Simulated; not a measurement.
## PBE against r2SCAN: AlP, uniaxial strain ε_yy = −2.10 %

Base system: AlP in the zinc blende structure (space group F-43m, No. 216; a = 5.5078 Å). Axes: x, y, z lie along the cube axes.

(Cell as relaxed with PBE.)

Levels (PAW): PBE (420 eV, scalar-relativistic without spin-orbit coupling); r2SCAN (500 eV, spin-orbit coupling left out).

Each level relaxes its own structure.

| base | PBE | r2SCAN |
|---|---|---|
| volume per atom | 20.88 Å³ | 20.56 Å³ |
| lattice parameter a | 5.508 Å | 5.479 Å |
| band gap | 1.63 eV | 1.93 eV |

The change: uniaxial strain ε_yy = −2.10 %, all other strain components held at zero; the atoms relax in the strained cell.

| quantity | PBE | r2SCAN |
|---|---|---|
| band gap | 1.46 eV | ? |
| hole mass | 0.20 mₑ along y, 0.55 mₑ across (at Γ) | ? |
| shortest interatomic distance | 2.368 Å | ? |
| pressure (mean of the normal stresses, compression positive) | 1.81 GPa | ? |

**Question.** Given the PBE results, estimate those of r2SCAN.

**Answer.** 
- band gap, r2SCAN: 1.74 eV
- hole mass, r2SCAN: 0.22 mₑ along y, 0.52 mₑ across (at Γ)
- shortest interatomic distance, r2SCAN: 2.356 Å
- pressure (mean of the normal stresses, compression positive), r2SCAN: 1.99 GPa

PBE's band gap lies 0.287 eV below r2SCAN's; PBE's shortest interatomic distance lies 0.0125 Å above r2SCAN's (0.5 %); PBE's pressure lies 0.172 GPa below r2SCAN's. Neither level is exact; r2SCAN is the comparison here, not a measurement.

Masses are band curvatures over ±0.01 Å⁻¹ around the edge. Whether these cells are dynamically stable was not tested.
